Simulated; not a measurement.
Surface energy of the (10-10) surface of bulk 2H MoS2 in its 1x1 cell (cut with top plane Mo + 2 S, bottom plane Mo + 2 S), outermost plane spacing 0.91 Å in the ideal cut, worked from total energies, which count from the potentials' own zero.

The numbers are results of PBE with D3(BJ) dispersion (plane waves to 420 eV, PAW), not measurements.

Slab: 30 atoms, Mo10S20, 11.8 Å thick at the start; k 8x2x1, smearing 0.025 eV, dipole-corrected; all atoms relaxed; start symmetry kept, larger cells not searched; no spin (no spin-polarised run to compare, though such a face may carry moments), no spin-orbit, no U. The slab shows no gap on its mesh.

```tsv
quantity	value
slab, Mo10S20	-67630.1833 eV
bulk cell, Mo2S4, on the slab's in-plane mesh	-13528.0977 eV
area of one face	38.073 Å²
```

### Question
What surface energy follows, as the mean over the slab's two faces?

### Answer
the slab holds N = 5 bulk cells, so E(slab) − N·E(bulk) = 10.305 eV. Divided by 2A = 76.15 Å² this is 135.3 meV/Å², and with 1 eV/Å² = 16.02 J/m², γ = 2.17 J/m².
